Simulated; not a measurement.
## CsI: uniaxial stress, 2 GPa compression along x

The reference is CsI in the CsCl type structure (space group Pm-3m, No. 221; a = 4.610 Å). Axes: x, y, z lie along the cube axes.

The change: uniaxial stress, 2 GPa compression along x, with the cell and atoms free to relax against it.

Computed with r2SCAN, no spin-orbit coupling. Settings: 7×7×7 k-points, 0.05 eV Fermi–Dirac smearing.

The space group becomes P4/mmm (No. 123) (base: Pm-3m (No. 221)) and the energy rises by 23 meV/atom. The band gap drops by 0.437 eV (4.51 eV → 4.08 eV) and the gap character comes out as indirect, M → Γ. The smallest direct gap falls by 0.46 eV, from 4.60 eV to 4.14 eV and the electron mass becomes 1.1 mₑ along x, 0.38 mₑ across (at Γ) (base: 0.29 mₑ (at Γ)). The valley order (the lowest conduction-band minima on the path, energy above the VBM, named in the base's zone) changes from Γ 4.51 eV; M along ⟨110⟩ 4.77 eV to Γ 4.08 eV; M along [011] 4.33 eV; M along [101] 4.45 eV and the strain response (xx, yy, zz) comes out as (−7.80, +1.69, +1.69) %.

Final structure:

```
CsI
1.0
    4.25065     0.00000     0.00000
    0.00000     4.68777     0.00000
    0.00000     0.00000     4.68777
Cs I
1 1
Direct
  0.00000   0.00000   0.00000
  0.50000   0.50000   0.50000
```

Spin-orbit coupling, missing from the scalar runs, can matter with I. Masses are band curvatures over ±0.01 Å⁻¹ around the edge. Stability under load was not tested beyond the relaxation. Labels are those of the standard path for the cell's own space group.
